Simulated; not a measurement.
Base system: PbI2 in the CdI2 type structure (space group P-3m1, No. 164; a = 4.439 Å, c = 6.741 Å; layered).

It is then changed as follows: the layers are restacked (one layer a cell, next layer shifted by a/√3 one way, start R-3m; a/√3 is a third of the long diagonal of a hexagonal layer's cell, and shifts in brackets are in units of the in-plane vectors) and relaxed.

Levels (PAW): PBEsol-D3(BJ) (420 eV, no SOC); r2SCAN (500 eV, without spin-orbit coupling); HSE06 (420 eV, no SOC).

One geometry, relaxed with PBEsol-D3(BJ), under each level:

```json
[
 {"level": "PBEsol-D3(BJ)", "band gap": "1.94 eV", "electron mass": "–", "hole mass": "–"},
 {"level": "r2SCAN", "band gap": "2.46 eV", "electron mass": "1.6 mₑ along k, 0.24 mₑ across (at T)", "hole mass": "0.40 mₑ along k, 0.54 mₑ across (at T)"},
 {"level": "HSE06", "band gap": "2.72 eV", "electron mass": "–", "hole mass": "–"}
]
```

Single points use the geometry relaxed with PBEsol-D3(BJ). HSE06 was sampled on its mesh, a few special points and the semilocal edge points, so its gap is an upper bound. With I and Pb present, leaving out spin-orbit coupling can change the band edges. Masses are band curvatures over ±0.01 Å⁻¹ around the edge. Along k means along the line from Γ to the band edge. Whether these cells are dynamically stable was not tested.
